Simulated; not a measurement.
A structure of InTe on InTe (facing atoms over hollows or bridges; InTe a predicted or substrate-bound sheet, here free) off equilibrium:

```xyz
8
Lattice="4.3124 0.0000 0.0000 -2.1562 3.7346 0.0000 0.0000 0.0000 32.4600" Properties=species:S:1:pos:R:3 pbc="T T T"
Te     2.1562     1.2449     9.0000
In     0.0000     2.4897    10.3800
In     0.0000     2.4897    13.2000
Te     2.1562     1.2449    14.5800
Te     2.1562     2.4897    17.8800
In     0.0000     1.2449    19.2600
In     0.0000     1.2449    22.0800
Te     2.1562     2.4897    23.4600
```

Method: PBE+D3(BJ) (plane waves to 420 eV, PAW). No spin–orbit coupling. Its k-point mesh 9×9×1, Fermi–Dirac width 0.01 eV. A dipole correction is on.

Problem. What forces act on the atoms (eV/Å, in the order given)?

Solution. 
```csv
atom,Fx,Fy,Fz
Te1,0.000,-0.007,-0.137
In2,0.000,-0.018,0.273
In3,0.000,0.034,-0.327
Te4,0.000,-0.227,-0.069
Te5,0.000,0.227,0.068
In6,0.000,-0.034,0.328
In7,0.000,0.018,-0.273
Te8,0.000,0.007,0.136
```
